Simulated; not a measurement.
# HgSe: biaxial strain +0.50 %, plane normal [001], relaxed out of plane

Start from HgSe in the zinc blende structure (space group F-43m, No. 216; a = 6.260 Å). Axes: x, y, z lie along the cube axes.

It is then changed as follows: tensile biaxial strain of 0.50 % in the plane normal to [001], as in epitaxy on a mismatched substrate; the out-of-plane cell vector and the atoms relax.

Calculations: PBE, no spin-orbit coupling. Settings: 13×13×13 k-points, 0.05 eV Fermi–Dirac smearing.

```json
[
 {"quantity": "volume per atom", "base": "30.66 Å³", "changed": "30.75 Å³", "shift": "+0.084 Å³"},
 {"quantity": "space group", "base": "F-43m (No. 216)", "changed": "I-4m2 (No. 119)", "shift": "–"},
 {"quantity": "shortest interatomic distance", "base": "2.711 Å", "changed": "2.713 Å", "shift": "+0.0026 Å"},
 {"quantity": "energy relative to the base (free energy F)", "base": "0 meV/atom", "changed": "+0.2 meV/atom", "shift": "+0.2 meV/atom"},
 {"quantity": "pressure (mean of the normal stresses, compression positive)", "base": "0.0 GPa", "changed": "-0.1 GPa", "shift": "-0.1 GPa"},
 {"quantity": "band gap", "base": "zero", "changed": "zero", "shift": "–"},
 {"quantity": "valley order (the lowest conduction-band minima on the path, energy above the VBM, named in the base's zone)", "base": "–", "changed": "Γ 0.03 eV; L along [1-1-1] 1.11 eV", "shift": "–"},
 {"quantity": "out-of-plane strain (rough)", "base": "–", "changed": "-0.72 %", "shift": "–"},
 {"quantity": "mean in-plane stress (compression positive) (rough)", "base": "–", "changed": "-0.2 GPa", "shift": "–"}
]
```

Final structure (turned so that z lies along the plane normal):

```yaml
crystal:
  lattice:
    - [4.44861, 0.00000, 0.00000]
    - [0.00000, 4.44861, 0.00000]
    - [2.22431, -2.22431, 3.10741]
  atoms:
    - { symbol: Hg, position: [0.00000, 0.00000, 0.00000] }
    - { symbol: Se, position: [0.25000, 0.25000, 0.50000] }
```

Cost of the whole job for the changed cell (relaxation, final SCF and bands): about 70 core-seconds (a rough figure).

Without a gap, meshes like the base's 13×13×13 leave anisotropic stresses uncertain by several tenths of a GPa, and small strain energies with them. With Hg present, leaving out spin-orbit coupling can change the band edges. Stability against distortions was not tested. All final runs are without spin polarisation. Gaps under 0.05 eV, about the width of the smearing, are given as zero. A zero or small gap of HgSe can be the functional's error rather than a property of the material.
